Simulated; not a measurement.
Be: response to strain

Take Be in the hcp (Mg type) structure (space group P6_3/mmc, No. 194; relaxed with 0.1 eV smearing) as the base.

```xyz
2
Lattice="2.2627 0.0000 0.0000 -1.1314 1.9596 0.0000 0.0000 0.0000 3.5664" Properties=species:S:1:pos:R:3 pbc="T T T"
Be     1.1314     0.6532     2.6748
Be     0.0000     1.3064     0.8916
```

Cartesian axes are those of the cell as printed.

Strains are applied to the cell and any free atomic positions relax.

Computed with DFT with PBE, PAW potentials and a 420 eV plane-wave cutoff, no spin-orbit coupling.

Notes on the quantities. energy relative to the base: free energy F.

| uniaxial strain ε_xx (%) | energy relative to the base (meV/atom) |
|---|---|
| 0 | 0.0 |
| 0.5 | 0.2 |
| 1 | ? |
| 1.5 | 1.7 |
| 2 | 2.9 |
| 2.5 | 4.4 |
| 3 | 6.3 |

### Question
Fit ΔE = Aε² + Bε³ (ε in %) to the rows shown and predict the withheld row.

### Answer
Least squares on the printed values gives A = 0.779 and B = -0.027 meV/atom (largest residual 0.0 meV/atom); this predicts 0.8 meV/atom, and the run gives 0.8 meV/atom, in agreement.

Stability against distortions was not tested.
